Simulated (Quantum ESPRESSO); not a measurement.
**Several settings converged on ZnPt (P4mm, 2 atoms in the cell)**

```yaml
crystal:
  lattice:
    - [2.84231, 0.00000, 0.00000]
    - [0.00000, 2.84231, 0.00000]
    - [0.00000, 0.00000, 3.48408]
  atoms:
    - { symbol: Zn, position: [0.50000, 0.50000, 0.51435] }
    - { symbol: Pt, position: [0.00000, 0.00000, 0.00000] }
```

Base method: PBEsol, PSlibrary ultrasoft (PBE) pseudopotentials (plane waves; Quantum ESPRESSO).

Base settings: ecutwfc = 50 Ry; ecutrho = 500 Ry; occupations = smearing; smearing = fermi-dirac; degauss = 0.0073499 Ry; input_dft = pbesol; potentials = {Zn: Zn.pbe-dn-rrkjus_psl.1.0.0.UPF, Pt: Pt.pbe-n-rrkjus_psl.1.0.0.UPF}; K_POINTS = automatic 4 4 4 0 0 0; conv_thr = 1e-10 Ry; mixing_beta = 0.4.

The count of work is k-points × plane waves × bands × iterations; it is no time. Core times come from one kind of shared machine, to one figure; runs under 30 s give none.

**The cutoff for other potential files**

Level: DFT, PBEsol, plane waves, GBRV 1.5 ultrasoft (PBESOL) pseudopotentials.

In this ladder: input_dft = default; pseudopotentials = {Zn: zn_pbesol_v1.uspp.F.UPF, Pt: pt_pbesol_v1.4.uspp.F.UPF}. Moved along: ecutrho.

The second cell is the first with its lattice scaled by 0.98.

The mesh stays at the base's, so the ladder's end is converged at best in this setting alone.

Only quantities that move along the ladder and can be compared are tabulated.

```csv
ecutwfc,free energy less the last step's (meV/atom),energy of the compressed cell less the first (meV/atom),pressure (GPa),largest difference of a force vector from the last step's (eV/Å),count of work / last
22 Ry,9189.36,-117.03,-538.78,0.174,0.11
28 Ry,993.97,13.89,-85.47,0.017,0.14
35 Ry,75.07,24.83,-6.29,0.000,0.21
42 Ry,40.39,25.53,-2.25,0.001,0.28
50 Ry,24.68,25.46,-2.14,0.000,0.36
60 Ry,17.76,25.49,-1.86,0.000,0.47
75 Ry,6.55,25.55,-1.97,0.000,0.66
100 Ry,0.00,25.46,-1.80,0.000,1.0
```

Coarsest ecutwfc that holds the forces within 0.005 eV/Å of the last step, with all finer ones: 35 Ry, at 0.21 of the last step's count of work; the step before is off by 0.017 eV/Å.

Coarsest ecutwfc that holds the energy of the compressed cell less the first within 1 meV/atom of the last step, with all finer ones: 35 Ry, at 0.21 of the last step's count of work; the step before is off by 12 meV/atom.

Coarsest ecutwfc that holds the free energy within 5 meV/atom: not settled: the last two steps still differ by 6.5 meV/atom, over half the tolerance, so the ladder does not show it.

At the lowest cutoff the pressure lies 537 GPa under the last step's, the usual sign of Pulay stress in an incomplete plane-wave basis.

**The density cutoff**

The second cell is the first with its lattice scaled by 0.98.

The mesh stays at the base's, so the ladder's end is converged at best in this setting alone.

Only quantities that move along the ladder and can be compared are tabulated.

```tsv
ecutrho	free energy less the last step's (meV/atom)	energy of the compressed cell less the first (meV/atom)	pressure (GPa)
100 Ry	-7.49	31.12	-1.66
150 Ry	-0.82	30.81	-2.07
200 Ry	-0.15	30.77	-2.10
250 Ry	-0.07	30.77	-2.10
300 Ry	-0.02	30.77	-2.11
400 Ry	0.00	30.77	-2.11
500 Ry	0.00	30.77	-2.11
600 Ry	0.00	30.77	-2.11
800 Ry	0.00	30.77	-2.11
```

Coarsest ecutrho that holds the free energy within 0.5 meV/atom of the last step, with all finer ones: 200 Ry; the step before is off by 0.82 meV/atom.

Coarsest ecutrho that holds the energy of the compressed cell less the first within 0.2 meV/atom of the last step, with all finer ones: 150 Ry; the step before is off by 0.35 meV/atom.

Coarsest ecutrho that holds the pressure within 0.2 GPa of the last step, with all finer ones: 150 Ry; the step before is off by 0.45 GPa.

The energy difference between the two cells stays within 1 meV/atom of the last step's from 100 Ry on, the total only from 150 Ry on: much of the error is common to both cells and cancels.

**The relaxed cell against the cutoff**

On ZnPt (P4/mmm, 2 atoms in the cell): atoms on their sites.

In this ladder: calculation = vc-relax; tprnfor = default; tstress = default. Moved along: ecutrho.

The mesh stays at the base's, so the ladder's end is converged at best in this setting alone.

Only quantities that move along the ladder and can be compared are tabulated.

```tsv
ecutwfc	relaxed volume (Å³/atom)	relaxation steps	core time / last (rough)
25 Ry	11.267	4	0.1
30 Ry	12.704	3	0.2
35 Ry	13.629	5	0.2
42 Ry	13.981	5	0.3
50 Ry	13.921	6	0.4
60 Ry	13.968	6	0.5
75 Ry	13.991	5	0.7
100 Ry	13.995	5	1
```

At the lowest cutoff the cell relaxes to a volume 19 % smaller than at the highest.

On the base run: the starting cell comes from a database of computed structures (which also holds hypothetical and non-ambient phases and stackings), without a prior relaxation at this level. Its lattice was rescaled by up to half a per cent. One atom was moved a little off its site on purpose. Spin polarisation is off. Without a gap this mesh is coarse (it stands for a supercell whose shortest vector is 11 Å).
